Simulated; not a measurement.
# SiC: x(Pt) = 0.5, 8 atoms, P3m1

Base system: SiC in the wurtzite structure (space group P6_3mc, No. 186; a = 3.076 Å, c = 5.048 Å).

The other end (x = 1) is PtC in the wurtzite structure (space group P6_3mc, No. 186; a hypothetical phase, not in the database extracts checked): 12.72 Å³/atom, gap zero; this end may not be an ambient phase.

One thing is altered: a fraction x = 0.5 of the Si sites is given to Pt, ordered in a cell of 8 atoms (starting symmetry P3m1) and fully relaxed.

Level of theory: PBEsol (PAW, spin-orbit coupling left out), earlier PAW set. Settings: 17×17×5 k-points, 0.05 eV Fermi–Dirac smearing, for the changed cell.

The volume per atom rises by 1.22 Å³ to 11.56 Å³ and the shortest interatomic distance hardly moves (1.883 Å against 1.884 Å). The band gap changes from 2.13 eV to zero and the mixing energy amounts to +0.06 eV/atom (to 0.01 eV only: unlike meshes or grids) (against an end that may be hypothetical). The deviation of the volume from the linear (Vegard-type) interpolation is +0.2 %.

These are small ordered cells, not random alloys; other orderings at the same x differ. Stability against distortions was not tested. The final runs are not spin-polarised.
